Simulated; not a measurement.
Zinc-blende BaS (model structure), treated with rVV10 (plane waves, PAW).

Numerical settings: plane-wave cutoff 500 eV, 10×10×10 k mesh, Fermi–Dirac smearing 0.05 eV, scalar-relativistic PAW data made under PBE.

Cell (relaxed at this level):

BaS is taken in the cubic space group F-43m (No. 216), the zinc blende structure, Pearson symbol cF8. Lattice parameters: a = 7.0255 Å, b = 7.0255 Å, c = 7.0255 Å, α = 90.00°, β = 90.00°, γ = 90.00°. Ba on 4a has 4 S at 3.042 Å (tetrahedral). S on 4d is coordinated by 4 Ba at 3.042 Å (tetrahedral). (Neighbours: up to the widest gap in distance over summed covalent radii, below 1.35, at either atom; cation-cation and far metal-metal contacts left out.)
(The calculation used a cell of 2 atoms; values per cell refer to that cell.)

Task: Estimate the band gap that the calculation returns.

Result: 
band gap: 2.28 eV (on the SCF k mesh)

Note: the relaxation could raise the start's symmetry but not lower it, so the cell can be a saddle point.

Spin–orbit coupling is not included.

Computed values are for the static lattice.

It cost roughly 40 core-seconds of CPU time.

A model structure was made by putting elements into a prototype or built by hand; it is no filed structure, need not be a known phase, and can be a saddle point held by its symmetry.
